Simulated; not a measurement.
Take CaMg₂Bi₂ (space group P-3m1, No. 164; a = 4.735 Å, c = 7.598 Å) as the base.

The values are results of an electronic-structure code, PBEsol, PAW, cutoff 420 eV, no spin-orbit coupling, not measurements.

Its conduction minimum is a single valley at Γ with mass 0.041 mₑ.

One thing is altered: electron doping at 1.0×10^22 cm⁻³ (1.47 per cell), with a uniform compensating background at fixed cell and a 300 K Fermi–Dirac width.

Q: Where would a parabolic band put the Fermi level, and where does the calculation put it?

A: k_F = (3π²n)^(1/3) = 0.667 Å⁻¹, so ħ²k_F²/2m = 41 eV above the band edge at zero temperature. The calculation gives 1.10 eV (to 0.05 eV): the band is strongly non-parabolic or higher valleys fill at this density.

Charged cell with a jellium background: band edges are those of the host's band count, energies are not comparable with the neutral cell, and many-body gap narrowing is missing. With Bi present, leaving out spin-orbit coupling can change the band edges. The levels and masses belong to the bands next to the band gap. Masses are band curvatures over ±0.01 Å⁻¹ around the edge. No phonon test of stability was made.
